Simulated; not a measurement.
The reference is AgCl in the rock salt structure (space group Fm-3m, No. 225).

```
AgCl
1.0
    0.00000     2.72374     2.72374
    2.72374     0.00000     2.72374
    2.72374     2.72374     0.00000
Ag Cl
1 1
Direct
  0.00000   0.00000   0.00000
  0.50000   0.50000   0.50000
```

Cartesian axes are those of the cell as printed.

Computed with PBEsol (plane waves to 420 eV, PAW, no spin-orbit coupling).

Modification: uniaxial strain ε_zz = −2.00 %, all other strain components held at zero, atoms relaxed at fixed cell.

Question: Predict the stress tensor and what it implies for the stiffness.

Answer: Stress of the strained cell less that of the base (GPa, compression positive):
```
   0.99    0.00    0.00
   0.00    0.99    0.00
   0.00    0.00    1.78
```

Then −Δσ_ii/ε with ε = -0.0200 gives secant stiffness values (nonlinear terms included at this strain): C33 ≈ 89 GPa, C13 ≈ 50 GPa and C23 ≈ 50 GPa.

Stability against distortions was not tested.

The program is a quantum-chemistry and plane-wave code.
